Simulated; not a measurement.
**Competing hops of interstitial O in anatase TiO2, charge state -2**

Consider interstitial O in anatase TiO2, charge state -2. The numbers are results of PBE, PAW (plane waves to 420 eV), not measurements.

108-site cell at the relaxed PBE lattice, the Γ point alone, smearing 0.01 eV, spin-restricted, no finite-size correction. Static, classical nuclei. The charge state is imposed; whether it is stable for some Fermi level was not computed. Sites that were not tried may lie lower. The order of the sites in energy changes with the mesh.

Barriers: single points on a 2×2×2 k-point mesh shifted by half a step at the bands' geometries.

```tsv
Route	Start site over the lowest site run (eV)	Hop (Å)	Forward barrier (eV)	Backward barrier (eV)	Neighbours at the start	Neighbours at the saddle	Saddle order	Forward, on the band's own sampling (eV)
a concerted move, in which O travels most	0.07	1.20	0.24	0.31	4 O at 2.32; 2 Ti at 1.86 Å	O at 2.24, O at 2.36, O at 2.38; Ti at 1.87, Ti at 1.93 Å	not checked	0.28
```

Paths come from CI-NEB runs.   A further band (a concerted move, in which O travels most, 2.31 Å) gave 0.28 eV forward on its own sampling, 0.28 eV above the lowest site run, but a shoulder points to a second hump between its images, so it is not taken as a result. A further band (a concerted move, in which O travels most, 1.62 Å) gave 0.28 eV forward on its own sampling, 0.28 eV above the lowest site run, but the program raised a warning about an end point of the band, so it is not taken as a result. A further band (a concerted move, in which O travels most, 1.90 Å) gave 0.28 eV forward on its own sampling, 0.28 eV above the lowest site run, but a shoulder points to a second hump between its images, so it is not taken as a result.
